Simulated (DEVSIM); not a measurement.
Structure: TiN/ZrO2/p-Si capacitor, at 400 K.

```csv
layer (left to right),material,thickness (nm),Na (cm⁻³)
1,ZrO2,7.00,-
2,Si,580,9.8e17
```

Metal gate on the left, work function 4.7 eV. Fixed charge at the semiconductor interface -3.3e11 cm⁻² (in units of +e); interface traps 1e12 cm⁻² eV⁻¹, uniform in energy, neutral level at 0.7 of the gap above the valence band.

The device is made up for the run: typed textbook-type constants, with dimensions and the other settings drawn at random. Values at 300 K; Nc and Nv go as T^1.5, mobilities as T to minus their exponent, the gap by Varshni's rule with the affinity fixed.

```
parameter         ZrO2        Si
----------------  ----  --------
gap (eV)           5.7     1.124
affinity (eV)      2.6      4.05
permittivity        25      11.7
Nc (cm⁻³)            -   2.86e19
Nv (cm⁻³)            -    3.1e19
Varshni α (eV/K)     -  0.000473
Varshni β (K)        -       636
```

DEVSIM, 1D Poisson equation in equilibrium, Boltzmann statistics, complete ionisation; no quantum confinement or tunnelling. Metal contacts follow the ideal Schottky-Mott rule: no Fermi-level pinning, no interface dipoles.

**Question.** Tabulate band edges, carrier densities and field at 0.4 V on the gate.

**Answer.** Energies count from the Fermi level of the right contact; mesh points crowd at the junctions.

```json
[
 {"x (μm)": "0.000", "Ec (eV)": "1.700", "Ev (eV)": "-4.000", "n (cm⁻³)": "< 1e2", "p (cm⁻³)": "< 1e2", "field (V/cm)": "210000"},
 {"x (μm)": "0.0009368", "Ec (eV)": "1.719", "Ev (eV)": "-3.981", "n (cm⁻³)": "< 1e2", "p (cm⁻³)": "< 1e2", "field (V/cm)": "210000"},
 {"x (μm)": "0.002279", "Ec (eV)": "1.747", "Ev (eV)": "-3.953", "n (cm⁻³)": "< 1e2", "p (cm⁻³)": "< 1e2", "field (V/cm)": "210000"},
 {"x (μm)": "0.004264", "Ec (eV)": "1.788", "Ev (eV)": "-3.912", "n (cm⁻³)": "< 1e2", "p (cm⁻³)": "< 1e2", "field (V/cm)": "210000"},
 {"x (μm)": "0.006136", "Ec (eV)": "1.827", "Ev (eV)": "-3.873", "n (cm⁻³)": "< 1e2", "p (cm⁻³)": "< 1e2", "field (V/cm)": "210000"},
 {"x (μm)": "0.007040", "Ec (eV)": "0.397", "Ev (eV)": "-0.699", "n (cm⁻³)": "4.4e14", "p (cm⁻³)": "7.4e10", "field (V/cm)": "400000"},
 {"x (μm)": "0.008048", "Ec (eV)": "0.437", "Ev (eV)": "-0.660", "n (cm⁻³)": "1.4e14", "p (cm⁻³)": "2.3e11", "field (V/cm)": "390000"},
 {"x (μm)": "0.01098", "Ec (eV)": "0.543", "Ev (eV)": "-0.553", "n (cm⁻³)": "6.3e12", "p (cm⁻³)": "5.1e12", "field (V/cm)": "340000"},
 {"x (μm)": "0.01561", "Ec (eV)": "0.685", "Ev (eV)": "-0.411", "n (cm⁻³)": "1.0e11", "p (cm⁻³)": "3.1e14", "field (V/cm)": "270000"},
 {"x (μm)": "0.02378", "Ec (eV)": "0.857", "Ev (eV)": "-0.240", "n (cm⁻³)": "7.1e8", "p (cm⁻³)": "4.5e16", "field (V/cm)": "150000"},
 {"x (μm)": "0.03992", "Ec (eV)": "0.957", "Ev (eV)": "-0.140", "n (cm⁻³)": "3.9e7", "p (cm⁻³)": "8.3e17", "field (V/cm)": "12000"},
 {"x (μm)": "0.08249", "Ec (eV)": "0.962", "Ev (eV)": "-0.134", "n (cm⁻³)": "3.3e7", "p (cm⁻³)": "9.8e17", "field (V/cm)": "≈ 0"},
 {"x (μm)": "0.1514", "Ec (eV)": "0.962", "Ev (eV)": "-0.134", "n (cm⁻³)": "3.3e7", "p (cm⁻³)": "9.8e17", "field (V/cm)": "≈ 0"},
 {"x (μm)": "0.2732", "Ec (eV)": "0.962", "Ev (eV)": "-0.134", "n (cm⁻³)": "3.3e7", "p (cm⁻³)": "9.8e17", "field (V/cm)": "≈ 0"},
 {"x (μm)": "0.4496", "Ec (eV)": "0.962", "Ev (eV)": "-0.134", "n (cm⁻³)": "3.3e7", "p (cm⁻³)": "9.8e17", "field (V/cm)": "≈ 0"},
 {"x (μm)": "0.5152", "Ec (eV)": "0.962", "Ev (eV)": "-0.134", "n (cm⁻³)": "3.3e7", "p (cm⁻³)": "9.8e17", "field (V/cm)": "≈ 0"},
 {"x (μm)": "0.5484", "Ec (eV)": "0.962", "Ev (eV)": "-0.134", "n (cm⁻³)": "3.3e7", "p (cm⁻³)": "9.8e17", "field (V/cm)": "≈ 0"},
 {"x (μm)": "0.5673", "Ec (eV)": "0.962", "Ev (eV)": "-0.134", "n (cm⁻³)": "3.3e7", "p (cm⁻³)": "9.8e17", "field (V/cm)": "≈ 0"},
 {"x (μm)": "0.5789", "Ec (eV)": "0.962", "Ev (eV)": "-0.134", "n (cm⁻³)": "3.3e7", "p (cm⁻³)": "9.8e17", "field (V/cm)": "≈ 0"},
 {"x (μm)": "0.5833", "Ec (eV)": "0.962", "Ev (eV)": "-0.134", "n (cm⁻³)": "3.3e7", "p (cm⁻³)": "9.8e17", "field (V/cm)": "≈ 0"},
 {"x (μm)": "0.5855", "Ec (eV)": "0.962", "Ev (eV)": "-0.134", "n (cm⁻³)": "3.3e7", "p (cm⁻³)": "9.8e17", "field (V/cm)": "≈ 0"},
 {"x (μm)": "0.5870", "Ec (eV)": "0.962", "Ev (eV)": "-0.134", "n (cm⁻³)": "3.3e7", "p (cm⁻³)": "9.8e17", "field (V/cm)": "≈ 0"}
]
```
